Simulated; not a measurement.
A 97-atom cell of H interstitial in 4H silicon carbide, charge −1, off equilibrium (a step of a relaxation). All values below come from PBE, PAW (plane waves to 420 eV). 2×2×2 shifted k-points, no spin polarisation. The relaxation began from the geometry relaxed at the charge before, with small random moves. Other starts of this defect can end lower.

```
97
Lattice="9.282 0.000 0.000 0.000 10.718 0.000 0.000 0.000 10.129" Properties=species:S:1:pos:R:3 pbc="T T T"
Si     0.028    -0.010     5.062
Si     0.015    -0.005    10.127
Si     0.036     1.775     2.538
Si     0.032     3.568     7.600
Si     1.548     0.880     7.586
Si     1.571     2.685     5.078
Si     1.562     2.673    10.127
Si     1.581     4.445     2.537
C      0.019    -0.012     1.897
C      0.027    -0.016     6.971
C      0.027     1.761     4.434
C      0.020     3.580     9.493
C      1.561     0.894     9.504
C      1.562     2.670     1.907
C      1.555     2.673     6.957
C      1.578     4.439     4.443
Si     0.119     5.442     5.070
Si     0.018     5.348    10.117
Si     0.027     7.153     2.514
Si     0.019     8.930     7.591
Si     1.587     6.255     7.597
Si     1.572     8.046     5.069
Si     1.565     8.040    10.121
Si     1.569     9.819     2.535
C      0.023     5.358     1.901
C      0.021     5.355     6.944
C      0.037     7.191     4.425
C      0.015     8.927     9.500
C      1.562     6.249     9.498
C      1.572     8.034     1.888
C      1.569     8.050     6.960
C      1.565     9.824     4.434
Si     3.108    -0.003     5.066
Si     3.110    -0.004    10.123
Si     3.110     1.776     2.542
Si     3.115     3.551     7.593
Si     4.655     0.883     7.593
Si     4.658     2.673     5.075
Si     4.656     2.672    10.122
Si     4.662     4.452     2.540
C      3.112    -0.004     1.899
C      3.115    -0.006     6.959
C      3.091     1.780     4.436
C      3.107     3.567     9.502
C      4.656     0.888     9.497
C      4.652     2.674     1.898
C      4.654     2.670     6.970
C      4.651     4.450     4.440
Si     3.101     5.352     5.093
Si     3.110     5.353    10.133
Si     3.113     7.138     2.532
Si     3.113     8.936     7.594
Si     4.647     6.248     7.600
Si     4.646     8.029     5.069
Si     4.658     8.034    10.125
Si     4.654     9.812     2.531
C      3.120     5.349     1.898
C      3.115     5.356     6.957
C      3.108     7.135     4.435
C      3.113     8.932     9.499
C      4.658     6.245     9.510
C      4.661     8.027     1.896
C      4.653     8.030     6.968
C      4.645     9.806     4.434
Si     6.191    -0.032     5.076
Si     6.205    -0.008    10.121
Si     6.189     1.766     2.522
Si     6.214     3.562     7.598
Si     7.753     0.871     7.586
Si     7.722     2.498     5.075
Si     7.744     2.673    10.135
Si     7.761     4.452     2.519
C      6.205    -0.011     1.890
C      6.192    -0.024     6.962
C      6.150     1.747     4.428
C      6.207     3.565     9.496
C      7.749     0.890     9.506
C      7.750     2.672     1.916
C      7.736     2.665     6.961
C      7.748     4.477     4.501
Si     6.150     5.405     5.088
Si     6.212     5.353    10.129
Si     6.209     7.142     2.536
Si     6.200     8.921     7.597
Si     7.741     6.255     7.585
Si     7.747     8.037     5.071
Si     7.754     8.033    10.123
Si     7.749     9.816     2.534
C      6.222     5.343     1.927
C      6.216     5.360     6.973
C      6.205     7.146     4.437
C      6.205     8.925     9.499
C      7.755     6.245     9.495
C      7.750     8.032     1.896
C      7.755     8.028     6.965
C      7.744     9.812     4.431
H     -1.247     4.268     5.547
```

Task: Which atoms (counted from 1) feel the largest forces, and how much energy is released by the end of this relaxation?

Result: 
```csv
atom,Fx,Fy,Fz,size (eV/Å)
C80,-0.31,0.10,-0.58,0.66
C58,0.01,-0.37,0.51,0.63
Si49,0.31,0.15,-0.46,0.57
H97,0.04,-0.15,0.55,0.57
Si6,-0.22,-0.50,-0.08,0.55
```
Relaxation lowers the energy by 1.23 eV.
